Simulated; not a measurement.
WS2, thickness series

The parent structure is WS2 in the 2H-MoS2 type structure (space group P6_3/mmc, No. 194; layered, stacked along the Cartesian z axis).

```xyz
6
Lattice="3.1541 0.0000 0.0000 -1.5770 2.7315 0.0000 0.0000 0.0000 12.1373" Properties=species:S:1:pos:R:3 pbc="T T T"
W      0.0000     1.8210     3.0343
W      1.5770     0.9105     9.1030
S      0.0000     1.8210     7.5283
S      1.5770     0.9105     1.4596
S      1.5770     0.9105     4.6091
S      0.0000     1.8210    10.6777
```

Free-standing slabs (3 atom(s) a layer) normal to the stacking axis with 15 Å of vacuum; in-plane cell relaxed.

Levels (PAW): PBE-D3(BJ) (420 eV, scalar-relativistic without spin-orbit coupling); PBEsol-D3(BJ) (420 eV, no SOC).

The base cell above is that of PBE-D3(BJ); each level relaxes its own structures.

| case | band gap, PBE-D3(BJ) | band gap, PBEsol-D3(BJ) |
|---|---|---|
| 1 layer | 1.92 eV | 1.99 eV |
| 2 layers | 1.36 eV | 1.19 eV |
| 3 layers | 1.13 eV | 0.93 eV |
| 4 layers | 1.04 eV | 0.83 eV |

The two levels differ by at most about 0.21 eV. They put the cases in the same order.

Spin-orbit coupling, missing from the scalar runs, can matter with W. Whether these cells are dynamically stable was not tested.
